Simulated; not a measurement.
# (Ga,La)N: Ga$_{13}$La$_{3}$N$_{16}$

A 32-atom cell of (Ga,La)N started in the wurtzite structure, site fractions Ga 0.812, La 0.188, short-range order -0.03 in the first shell of the mixed sites (0 is random, a negative value favours unlike neighbours), space group Cm at the end.

All values below come from PBE (plane waves to 420 eV, PAW). Spin–orbit coupling is left out; PBE gaps are too small against experiment. Its k-point mesh 4×4×2, Fermi–Dirac width 0.01 eV.

The volume per atom is 13.37 Å³, the Ga–N bonds is 2.012 Å on average, from 1.895 to 2.180 (52) and the La–N bonds is 2.536 Å on average, from 2.244 to 3.368 (16). The check of the structure type is not passed: over a tenth of the atoms count other neighbours than the ideal type within 1.2 times their shortest bond (scaled by covalent radii), so no mixing enthalpy is given and the PBE gap over the mesh and listed points off it is 0.44 eV.

```
CELL_PARAMETERS angstrom
      6.64410    -0.04540    -0.10701
     -3.36137     5.82207     0.00000
     -0.17185    -0.09922    11.10409
ATOMIC_POSITIONS crystal
  Ga 0.16905 0.33624 0.01071
  Ga 0.18931 0.33937 0.47489
  Ga 0.16905 0.83281 0.01071
  Ga 0.18931 0.84994 0.47489
  Ga 0.66531 0.33266 0.00755
  La 0.76141 0.38071 0.51927
  Ga 0.65620 0.82810 0.99850
  La 0.70175 0.85088 0.51020
  Ga 0.35008 0.17504 0.24366
  La 0.27131 0.13566 0.75652
  Ga 0.34093 0.67046 0.24367
  Ga 0.28614 0.64307 0.74684
  Ga 0.84852 0.17158 0.23477
  Ga 0.80179 0.15498 0.77387
  Ga 0.84852 0.67694 0.23477
  Ga 0.80179 0.64681 0.77387
  N  0.18242 0.34200 0.18693
  N  0.09937 0.33050 0.66270
  N  0.18242 0.84042 0.18693
  N  0.09937 0.76887 0.66270
  N  0.68071 0.34036 0.18619
  N  0.65686 0.32843 0.72804
  N  0.66867 0.83434 0.17933
  N  0.63683 0.81841 0.72755
  N  0.35338 0.17669 0.43144
  N  0.32774 0.16387 0.96841
  N  0.32271 0.66135 0.42282
  N  0.31331 0.65665 0.93745
  N  0.87963 0.17891 0.40518
  N  0.83324 0.16487 0.95122
  N  0.87963 0.70071 0.40518
  N  0.83324 0.66837 0.95122
```
